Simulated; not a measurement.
A 97-atom cell of Al on the Si site + 1 H in alpha cristobalite, charge 0, off equilibrium (a step of a relaxation). Method: PBE, PAW (plane waves to 420 eV). 2×2×2 shifted k-points, no spin polarisation. The relaxation began from host sites, with small random moves. Other starts of this defect can end lower.

```
97
Lattice="10.166 0.000 0.000 0.000 10.166 0.000 0.000 0.000 14.198" Properties=species:S:1:pos:R:3 pbc="T T T"
Al     0.924     4.595     2.407
Si     1.524     1.446    -0.103
Si     3.670     3.565     3.612
Si     4.064     1.007     5.338
O      0.474     1.218     5.856
O      1.236     0.549     1.232
O      1.352     3.067     0.073
O      2.146     3.815     3.222
O      3.024     1.281     6.559
O      3.829     2.030     4.103
O      3.983     4.580     4.848
O      4.576     3.850     2.288
Si     1.064     4.012     8.876
Si     1.500     1.472     7.094
Si     3.605     3.583    10.657
Si     4.082     1.018    12.398
O      0.515     1.092    12.868
O      1.222     0.450     8.325
O      1.330     2.994     7.637
O      2.081     3.750    10.115
O      3.059     1.267    13.628
O      3.810     2.054    11.172
O      3.855     4.601    11.900
O      4.620     3.875     9.418
Si     1.060     9.174     1.748
Si     1.497     6.685    -0.049
Si     3.600     8.652     3.537
Si     4.074     6.123     5.331
O      0.479     6.266     5.853
O      1.210     5.769     1.244
O      1.318     8.228     0.451
O      2.083     8.865     2.980
O      3.030     6.388     6.551
O      3.768     7.122     4.077
O      3.877     9.654     4.787
O      4.628     8.917     2.307
Si     1.037     9.094     8.866
Si     1.507     6.551     7.092
Si     3.587     8.650    10.626
Si     4.039     6.131    12.414
O      0.485     6.368    12.908
O      1.242     5.535     8.330
O      1.311     8.074     7.625
O      2.058     8.829    10.104
O      3.021     6.477    13.634
O      3.783     7.125    11.150
O      3.890     9.665    11.857
O      4.588     8.934     9.379
Si     6.103     4.010     1.767
Si     6.611     1.469    -0.009
Si     8.540     3.566     3.620
Si     9.109     1.034     5.346
O      5.578     1.195     5.887
O      6.338     0.449     1.227
O      6.413     2.986     0.544
O      7.015     3.718     3.087
O      8.113     1.304     6.599
O      8.788     2.048     4.119
O      8.857     4.597     4.856
O      9.527     3.936     2.390
Si     6.142     4.048     8.882
Si     6.585     1.496     7.125
Si     8.689     3.566    10.649
Si     9.132     0.996    12.397
O      5.603     1.200    12.942
O      6.307     0.494     8.370
O      6.406     3.026     7.642
O      7.165     3.769    10.114
O      8.138     1.292    13.655
O      8.853     2.033    11.172
O      8.973     4.580    11.889
O      9.706     3.835     9.409
Si     6.152     9.094     1.769
Si     6.590     6.550    -0.010
Si     8.692     8.668     3.554
Si     9.101     6.129     5.356
O      5.590     6.344     5.868
O      6.317     5.529     1.227
O      6.424     8.072     0.538
O      7.170     8.830     3.010
O      8.118     6.433     6.604
O      8.867     7.137     4.096
O      8.945     9.676     4.802
O      9.713     8.970     2.321
Si     6.117     9.130     8.879
Si     6.587     6.604     7.120
Si     8.653     8.638    10.631
Si     9.128     6.115    12.405
O      5.565     6.296    12.954
O      6.317     5.577     8.349
O      6.403     8.130     7.634
O      7.127     8.832    10.112
O      8.115     6.372    13.650
O      8.824     7.109    11.154
O      8.914     9.644    11.873
O      9.678     8.914     9.397
H      0.755     3.590     0.649
```

### Question
Which atoms (counted from 1) feel the largest forces, and how much energy is released by the end of this relaxation?

### Answer

```csv
atom,Fx,Fy,Fz,size (eV/Å)
H97,-0.19,-1.10,-1.26,1.68
O7,0.10,0.60,0.89,1.08
Si2,-0.49,0.43,0.08,0.65
O8,-0.65,-0.01,0.08,0.65
O17,-0.08,-0.37,-0.02,0.38
Si51,0.03,0.35,-0.15,0.38
```
Relaxation lowers the energy by 1.71 eV.
